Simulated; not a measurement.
MgO under load (space group I4/mmm), PBEsol, rigid bands run with an electronic-structure code. Condition of this run: biaxial strain xx = yy = +3 %, z clamped. Band gap 4.05 eV, N_c = 4.77e18 cm⁻³ and N_v = 1.95e20 cm⁻³ at 300 K, conductivity masses along x (a = (0.00, 2.17, 2.11) Å; b = (2.17, 0.00, 2.11) Å; c = (2.17, 2.17, 0.00) Å) of 0.324 mₑ (electrons) and 2.21 mₑ (holes). Take k_BT = 0.02585 eV.

### Question
A film of it is 3 nm thick, with its normal along the direction named. Estimate the confinement energies in an infinite well.

### Answer
ħ²π²/(2m t²) = 0.376 eV·nm²/(m/mₑ × t²) gives 129 meV for electrons and 18.9 meV for holes, so the gap would widen to about 4.20 eV. Finite barriers and nonparabolic bands lower this, and with several valleys or bands the heaviest mass along the normal sets the lowest level, not this average.

### Question
What thermal injection velocity √(2k_BT/πm) limits a ballistic channel along the direction named?

### Answer
9.45e6 cm/s for electrons and 3.62e6 cm/s for holes, a ratio of √(m_h/m_e) = 2.61, for dilute carriers.

### Question
Find the intrinsic carrier density and the intrinsic Fermi level.

### Answer
n_i = √(N_c N_v) exp(−E_g/2k_BT) = 3.05e19 × exp(−78.33) = 2.9e-15 cm⁻³. The level lies (k_BT/2) ln(N_v/N_c) = 48 meV from mid-gap (positive towards the conduction band). Each 0.1 eV added to the gap lowers n_i by a factor of 6.9.

Rigid bands with the computed gap; masses take one relaxation time for all states. Spin-orbit coupling is left out.
